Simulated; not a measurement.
# Response to strain in Au

Base system: Au in the fcc (Cu type) structure (space group Fm-3m, No. 225; relaxed with 0.1 eV smearing).

```
CELL_PARAMETERS angstrom
      0.00000     2.07897     2.07897
      2.07897     0.00000     2.07897
      2.07897     2.07897     0.00000
ATOMIC_POSITIONS crystal
  Au 0.00000 0.00000 0.00000
```

Cartesian axes are those of the cell as printed.

Strains are applied to the cell and any free atomic positions relax; under biaxial strain the out-of-plane vector relaxes too.

All numbers come from PBE, no SOC, earlier PAW set.

Notes on the quantities. energy relative to the base: free energy F; pressure: mean of the normal stresses, compression positive.

| variant | energy relative to the base | pressure | space group |
|---|---|---|---|
| base | 0 meV/atom | 0.0 GPa | Fm-3m (No. 225) |
| biaxial strain −2.16 %, plane normal [111], relaxed out of plane | +7.1 meV/atom | 2.3 GPa | R-3m (No. 166) |
| biaxial strain −0.66 %, plane normal [111], relaxed out of plane | +0.5 meV/atom | 0.5 GPa | R-3m (No. 166) |
| uniaxial strain ε_xx = −2.17 % | +4.2 meV/atom | 3.3 GPa | I4/mmm (No. 139) |
| uniaxial strain ε_xx = +1.25 % | +1.3 meV/atom | -1.7 GPa | I4/mmm (No. 139) |

No phonon test of stability was made.
